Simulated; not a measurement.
Carrier properties of CdS under load (space group Imm2)

```
CdS
1.0
   -0.02797     2.90879     2.98268
    2.90879    -0.02797     2.98268
    2.88083     2.88083     0.00000
Cd S
1 1
Cartesian
  0.00000   0.00000  -0.01257
  1.44041   1.44041   1.50391
```

The numbers are results of r2SCAN with spin-orbit coupling, rigid bands (plane waves, PAW), not measurements. Condition of this run: uniaxial stress along [110] of 1 GPa (compression positive) (the target of the relaxation). How the cell was made: cell and atoms relaxed with r2SCAN, then loaded as said.

| Property | Result |
|---|---|
| band gap | 1.48 eV |
| electron conductivity mass (300 K, dilute) | 0.166 mₑ |
| hole conductivity mass (300 K, dilute) | 0.62 (x), 0.62 (y), 0.96 (z) mₑ, from the diagonal of the conductivity tensor; x and y are not principal axes: holes are much lighter along the stress axis [110] than along [1-10] |
| effective density of states N_c (300 K) | 1.6e18 cm⁻³ |
| effective density of states N_v (300 K) | 2.5e19 cm⁻³ |
| density-of-states mass, electrons | 0.161 mₑ |
| density-of-states mass, holes | 0.99 mₑ |
| Seebeck coefficient, n-type 1e19 cm⁻³, 300 K | -98 μV/K |
| best n-type power factor at 300 K for τ = 10 fs (best of x, y and z; densities from 1e16 to 1e21 cm⁻³ tried, whether or not they can be reached) | 1.51 μW/(cm·K²) at 3e18 cm⁻³ |
| Seebeck coefficient, p-type 1e19 cm⁻³, 300 K | 338 μV/K |

Rigid bands; masses and Seebeck coefficients take one relaxation time τ for all states and one kind of carrier; polarons and phonon drag are left out.

This is zincblende CdS, whose symmetry the load lowers to Imm2. The form stable at room temperature and pressure is wurtzite (space group No. 186).
